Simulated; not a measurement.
Zr2Al (I4/mcm), PBEsol, DFPT electron-phonon coupling, linearised Boltzmann equation. Phonon-limited resistivity 38.1 μΩ·cm at 300 K along z (a = (-3.39, 3.39, 2.66) Å; b = (3.39, -3.39, 2.66) Å; c = (3.39, 3.39, -2.66) Å), 52.0 μΩ·cm at 400 K, current-weighted mean free path 2.9 nm, Drude plasma energy 4.29 eV.

Question: What is the classical skin depth at 100 GHz (nonmagnetic, μ₀ = 1.257×10⁻⁶ H/m)?

Answer: δ = √(ρ/(π f μ₀)) = 982 nm.

Question: Estimate the electronic thermal conductivity at 300 K by the Wiedemann-Franz law (L₀ = 2.44×10⁻⁸ W·Ω/K²).

Answer: L₀T/ρ = 2.44×10⁻⁸ × 300/(38.1×10⁻⁸) = 19.2 W/(m·K). Inelastic scattering puts the true Lorenz number somewhat under L₀ near and below the Debye temperature.

Question: What temperature coefficient of resistance follows, and how does it compare with 1/T?

Answer: (ρ₄₀₀ − ρ₃₀₀)/(100 K × ρ₃₀₀) = 3.65×10⁻³ K⁻¹, against 1/T = 3.33×10⁻³ K⁻¹ for a resistivity proportional to T. It lies higher because phonons are still being populated at 300 K; impurities would add a constant and lower it.

A metal at this level (no band gap). Only scattering by harmonic phonons is included (no impurities, grain boundaries, electron-electron scattering or thermal expansion). Spin-orbit coupling is left out. Halving the electron mesh (20x20x20) moves the resistivity by up to 8 % at 300 K, the mean free path by up to 2 %. Smearing 0.20 eV; phonons on a 4x4x4 q mesh, which this run doesn't test.

Computed structure with no diffraction record at hand here (it may be known, metastable or hypothetical): Zr2Al (I4/mcm).
